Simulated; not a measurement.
Defect calculation: V_O in beta Ga2O3

These are PBE, PAW (plane waves to 420 eV) values and carry that method's errors. The supercell holds 120 host sites (1×3×2 repeats of a cell of 20 atoms), with a 2×2×2 shifted k-point sampling for the final energies. Site at the start: the O(3) site. Charged cells carry a point-charge image correction with potential alignment at far atoms. Dielectric constants: PBE linear response of the host. Host gap at this level: 2.01 eV. A cell of this size leaves errors of a few tenths of an eV. The semilocal functional narrows the gap, so deep levels can fall outside it. Spin–orbit coupling is left out. Each state is the lowest found from its start.

Formation energies E_f are given with the Fermi level at the valence-band maximum. Chemical conditions: Ga-rich (Δμ(O) = -3.04 eV; only phases computed here count, gases as isolated molecules at 0 K); O-rich (Δμ(O) = 0.00 eV; only phases computed here count, gases as isolated molecules at 0 K). Reference phases: O: O2 molecule in a box.

Charges with a result: +2, +1, 0, −1. Others weren't obtained, and one of them could lie lower, also by skipping a charge.

```csv
charge,moment (μB),point group,largest move off a lattice site (Å),image correction with alignment (eV),"E_f, Ga-rich (eV)","E_f, O-rich (eV)"
+2,not spin-polarised,Cs,1.00,0.36,-2.39,0.65
+1*,quenched,Cs,0.98,–,–,–
0*,not spin-polarised,Cs,0.92,–,–,–
−1*,quenched,Cs,0.35,–,–,–
```

* In these runs the carrier isn't localised at the defect: at charge +1 electrons occupy the conduction band; at charge 0 electrons occupy the conduction band; at charge −1 electrons occupy the conduction band. No level is given for such states. At charges +2, +1 and 0 the tetrahedral Ga next to the vacancy sits far outward, at −1 it has moved towards the vacancy. The neutral run began from the outward geometry and stayed there, so a neutral state with both electrons held in the vacancy may lie lower. These rows therefore don't show that the vacancy is a shallow donor.

Point groups are those of the whole cell at tolerances of 0.03 and 0.1 Å ("near" where only the looser one holds); none is given for unsettled states.

Starting moments that weren't kept: charge +1 began with 1 μB and ended with 0.0; charge −1 began with 1 μB and ended with 0.0.

Flagged in the runs: a doubtful potential alignment, a host whose relaxation on this sampling wasn't shown to rest.

All states together cost roughly 9 core-hours.
